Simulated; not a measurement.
Consider PbTiO3 in the cubic perovskite structure (space group Pm-3m, No. 221; a = 3.966 Å). Axes: x, y, z lie along the cube axes.

Level of theory: PBE (plane waves to 420 eV, PAW, without spin-orbit coupling).

For the base:

The shortest interatomic distance is 1.983 Å and the band gap is 1.66 eV. The smallest direct gap is 1.66 eV.

Perturbation: strain tensor (xx, yy, zz, yz, xz, xy) = (+2.79, −1.47, −0.72, +0.08, +0.62, +0.88) %, atoms relaxed at fixed cell.

**Question.** What does the calculation give for the shortest interatomic distance, energy relative to the base, band gap, smallest direct gap and stress after the change?

**Answer.** The shortest interatomic distance falls by 0.029 Å, from 1.983 Å to 1.954 Å; the energy rises by 8.0 meV/atom; the band gap shrinks by 0.12 eV, from 1.66 eV to 1.54 eV; the smallest direct gap falls by 0.11 eV (1.66 eV → 1.55 eV); the stress (xx, yy, zz, yz, xz, xy; compression positive) is (-4.37, 2.08, 0.68, -0.16, -1.17, -1.67) GPa.

With Pb present, leaving out spin-orbit coupling can change the band edges. Whether these cells are dynamically stable was not tested. The final runs are not spin-polarised. Many cubic perovskites are stable only at high temperature; tilts and polar distortions were not tested. This is not the structure that PbTiO3 has at room temperature and ambient pressure.

The program is a quantum-chemistry and plane-wave code.
